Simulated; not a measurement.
PtGe: response to strain

The parent structure is PtGe (space group Pnma, No. 62; a = 5.819 Å, b = 3.757 Å, c = 6.175 Å). Axes: x, y, z lie along a, b, c of the conventional cell.

Strains are applied to the cell and any free atomic positions relax; under biaxial strain the out-of-plane vector relaxes too; under stress the whole cell relaxes.

The values are results of PBE (PAW, no SOC), not measurements.

Notes on the quantities. energy relative to the base: free energy F; pressure: mean of the normal stresses, compression positive.

```csv
change,energy relative to the base,volume per atom,pressure
base,0 meV/atom,16.87 Å³,0.0 GPa
"biaxial strain −1.42 %, plane normal [001], relaxed out of plane",–,16.66 Å³,2.0 GPa
"biaxial strain +3.10 %, plane normal [001], relaxed out of plane",–,17.35 Å³,-3.6 GPa
uniaxial strain ε_xx = −2.02 %,…,16.53 Å³,…
uniaxial strain ε_yy = +5.00 %,+24 meV/atom,17.72 Å³,-6.0 GPa
"uniaxial stress, 0.5 GPa tension along z",+0.1 meV/atom,16.90 Å³,–
"uniaxial stress, 1 GPa tension along x",+0.5 meV/atom,16.91 Å³,–
tensor shear ε_xz = +0.36 %,+0.2 meV/atom,16.87 Å³,0.0 GPa
tensor shear ε_xy = +1.82 %,+3.6 meV/atom,16.87 Å³,0.2 GPa
tensor shear ε_yz = +1.39 %,+2.7 meV/atom,16.87 Å³,0.1 GPa
```

Problem. Complete the table.

Solution. 
- uniaxial strain ε_xx = −2.02 %, energy relative to the base: +4.7 meV/atom
- uniaxial strain ε_xx = −2.02 %, pressure: 3.2 GPa

Without a gap, meshes like the base's 8×12×8 leave anisotropic stresses uncertain by several tenths of a GPa, and small strain energies with them. Stability under load was not tested beyond the relaxation. The final runs are not spin-polarised.
